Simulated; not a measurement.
CoSi (space group P2_13, No. 198; non-magnetic)

Space group P2₁3 (No. 198); a = b = c = 4.383 Å, α = β = γ = 90.00°

```
atom  site  symmetry       x       y       z
----  ----  --------  ------  ------  ------
Co      4a       .3.  0.1456  0.1456  0.1456
Si      4a       .3.  0.8437  0.8437  0.8437
```

The values are results of r2SCAN (PAW, scalar-relativistic without spin-orbit coupling), not measurements. k-mesh 11×11×11 (Γ-centred); smearing 0.05 eV (Fermi–Dirac).

The volume per atom comes out as 10.53 Å³. The density is 6.86 g/cm³, the band gap is zero and the total energy is -2885.790 eV/atom (σ→0; compares only within this code and set-up).

Stability against distortions was not tested. Seeded moments were not kept for the base. The final runs are not spin-polarised. The zero gap is a property of the material: CoSi is a semimetal.
